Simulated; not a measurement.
The starting structures come from a database of crystals and need not be the phases stable at ambient conditions.

By PBEsol, the system below comes out a metal in the ferromagnetic state imposed here. Real FeSb₂ is a narrow-gap semiconductor without magnetic order.

A figure of merit of an interconnect metal is its ballistic conductance per area.

Data:

```xyz
6
Lattice="3.4013 0.0000 0.0000 0.0000 6.4844 0.0000 0.0000 0.0000 5.6745" Properties=species:S:1:pos:R:3 pbc="T T T"
Fe     0.0000     0.0000     0.0000
Fe     1.7007     3.2422     2.8373
Sb     0.0000     2.3165     1.1403
Sb     0.0000     4.1679     4.5342
Sb     1.7007     0.9257     3.9776
Sb     1.7007     5.5587     1.6970
```

Space group of this cell: Pnnm. The cell is taken as given; by PBEsol its mean pressure is -4.4 GPa.

Signs of the converged moments (0: under 0.4 μB), in the order of the atoms: + + 0 0 0 0.

The current flows along the normal of the first two printed cell vectors. No spin-orbit coupling; the value is a mean over 0.1 eV about the Fermi level. The run is spin-polarised; the ferromagnetic order is imposed and was not compared with others.

Problem. Give the ballistic conductance per area that the program with PBEsol yields.

Solution. 0.36 × 10¹⁵ S/m² for both spins, 0.10 from spin up and 0.26 from spin down (polarisation -44 %).
